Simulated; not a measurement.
**In_Ga in spinel ZnGa2O4**

These are PBE, PAW (plane waves to 420 eV) values and carry that method's errors. Cell: 56 sites, 1×1×1; final energies on a 2×2×2 Γ-centred mesh. Site at the start: the Ga site. No image correction is given for the charged cells, as their carriers are spread over the host's bands. A cell of this size leaves errors of a few tenths of an eV. Spin–orbit coupling is left out. Each state is the lowest found from its start.

```csv
charge,moment (μB),point group,largest move off a lattice site (Å),image correction with alignment (eV)
+1*,quenched,D3d,0.14,–
0,not spin-polarised,D3d,0.14,0.00
−1*,quenched,D3d,0.16,–
```

* At this level the carrier isn't localised at the defect: at charge +1 holes occupy the valence band; at charge −1 electrons occupy the conduction band. Such a state is shallow or no state of the defect, and this cell gives it no level.

Point groups are those of the whole cell at tolerances of 0.03 and 0.1 Å.

Starting moments that weren't kept: charge +1 began with 1 μB and ended with 0.0; charge −1 began with 1 μB and ended with 0.0.

Flagged in the runs: a doubtful potential alignment, a host whose relaxation on this sampling wasn't shown to rest.

All states together cost roughly 80 core-minutes.
